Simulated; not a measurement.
Y: transverse stress against strain

Y (hcp, P6_3/mmc, 31.383 Å³/atom at rest, c along z) under a strain ε along a direction in the basal plane (axis x), the other axes held. PBEsol in a plane-wave DFT program (PAW, default set), 420 eV, 18×18×11 Γ-centred mesh, Fermi-Dirac smearing 0.10 eV; ions are relaxed within the symmetry of each cell. Stress is positive for a compressed cell.

Here s stands for strain and y for stress zz.

| strain (%) | stress zz (GPa) |
|---|---|
| -1.50 | 0.36 |
| -1.00 | 0.24 |
| -0.50 | 0.12 |
| 0.00 | 0.00 |
| 0.50 | -0.12 |
| 1.00 | -0.23 |
| 1.50 | -0.34 |
| 3.00 | ? |

Q: Fit y against s with a straight line, and predict the withheld value at s = 3.00.

A: Means: s 0, y 0.004. About the means, the sum of products is -1.6400 and the sum of squares of s is 7.0000; the slope is their ratio. Least squares gives y = 0.004 - 0.2343·s. Residuals (row less fit): 0.005, 0.002, -0.001, -0.004, -0.007, 0.000, 0.007; standard error 0.005 (degrees of freedom: 5). The slope gives the elastic constant C13 = 23 ± 0.2 GPa. At the withheld row, y = 0.004 - 0.2343 × 3.0 = -0.699 GPa. The calculation gives -0.65 GPa, 0.049 GPa above the prediction (4.9 % of the range of y, the withheld value included). The row lies outside the fitted rows, so this is an extrapolation. The residuals are close to the rounding of the rows, but hint at a bend: they are positive at both ends and mostly negative between.

One order more, fitted to all 13 runs of the series, follows each within 0.01, so the miss is the next term of a smooth law. In a metal these values are sensitive to mesh and smearing; energies are taken to zero smearing, stresses follow the free energy. Rows are the converged runs of the series near zero and its far end; series whose fitted rows scatter by over a few per cent of the range, as at a crossing or softening among them, aren't shown in this form. Most that stay on the fit to the last digits aren't either.
